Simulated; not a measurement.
Start from KMgF$_{3}$ in the cubic perovskite structure (space group Pm-3m, No. 221; a = 4.0541 Å). Axes: x, y, z lie along the cube axes.

Calculations: PBE, spin-orbit coupling left out.

For the base:

```
Quantity               Value
-------------------  -------
Smallest direct gap  7.28 eV
```

The change: biaxial strain −2.50 %, plane normal [111], relaxed out of plane (Cartesian); in-plane vectors clamped, the third vector and the atoms free.

**Question.** Predict the new energy relative to the base and smallest direct gap.

**Answer.** The energy increases by 7.7 meV/atom; the smallest direct gap rises by 0.18 eV, from 7.28 eV to 7.46 eV.

Stability against distortions was not tested.
